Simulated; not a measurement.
Consider Nb vacancy in NbP (I4_1md), neutral cell. The step: a nearby Nb atom hops onto the vacant site; the atom moves 3.33 Å along (0.00, -0.51, -0.25) of the unit cell; the moving atom starts with neighbours 2 Nb at 3.26; 4 P at 2.54, 2 P at 2.56 Å and ends with P at 2.52, 3 P at 2.54, 2 P at 2.57 Å. DFT values are from the program (plane-wave PAW, 420 eV unless said) in a cell of 48 host sites, spin-restricted, static, with no finite-size correction. Forms of the defect that were not tried may lie lower. The two vacancy sites are equivalent in the perfect crystal, yet in this small cell the end lies 0.10 eV below the start (PBE, 2×2×2 mesh). For the PBE band: the saddle point's order was not checked.

```json
[
 {"Level": "CHGNet universal potential (has no charge state), its own band", "Forward barrier (eV)": "1.61", "Cost of the band or of the saddle's single point": "-"},
 {"Level": "PBE, a 2×2×2 k-point mesh shifted by half a step, band relaxed", "Forward barrier (eV)": "3.12", "Cost of the band or of the saddle's single point": "around 40 core-minutes (rough)"},
 {"Level": "PBE, a 3×4×3 k-point mesh shifted by half a step, same geometries", "Forward barrier (eV)": "3.05", "Cost of the band or of the saddle's single point": "very roughly 7 core-minutes"},
 {"Level": "r2SCAN at 500 eV, a 2×2×2 k-point mesh shifted by half a step, same geometries", "Forward barrier (eV)": "(withheld)", "Cost of the band or of the saddle's single point": "about 4 core-minutes (a rough figure)"}
]
```

**Question.** Some entries are withheld; supply them.

**Answer.** 
- r2SCAN at 500 eV, a 2×2×2 k-point mesh shifted by half a step, same geometries, Forward barrier (eV): 3.18

The program is a code for electronic structure.
